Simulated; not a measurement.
Take NaNbO$_{3}$ in the cubic perovskite structure (space group Pm-3m, No. 221; a model cell) as the base.

Space group Pm-3m (No. 221); a = b = c = 3.944 Å, α = β = γ = 90.00°

```tsv
atom	site	symmetry	x	y	z
Na	1a	m-3m	0.0000	0.0000	0.0000
Nb	1b	m-3m	0.5000	0.5000	0.5000
O	3c	4/mm.m	0.0000	0.5000	0.5000
```

Method: DFT with PBEsol, PAW potentials and a 420 eV plane-wave cutoff, no spin-orbit coupling.

Base values:

```
Quantity                                 Value
-----------------------------  ---------------
Band gap                               1.64 eV
Gap character                  indirect, R → Γ
Lattice parameter a                    3.944 Å
Smallest direct gap                    2.40 eV
Width of the top valence band          1.06 eV
```

The change: every Na is replaced by K; the structure is relaxed again.

Problem. How does this affect the band gap?

Solution. The band gap drops by 0.11 eV to 1.53 eV.

Problem. Estimate the effect on the gap character.

Solution. The gap character stays indirect, R → Γ.

Problem. How does this affect the lattice parameter a?

Solution. The lattice parameter a grows by 0.042 Å, from 3.944 Å to 3.986 Å.

Problem. Estimate the effect on the smallest direct gap.

Solution. The smallest direct gap decreases by 0.22 eV, from 2.40 eV to 2.18 eV.

Problem. Predict the new width of the top valence band.

Solution. The width of the top valence band rises by 0.03 eV to 1.09 eV.

Whether these cells are dynamically stable was not tested. Many cubic perovskites are stable only at high temperature; tilts and polar distortions were not tested. This is not the structure that KNbO3 has at room temperature and ambient pressure.
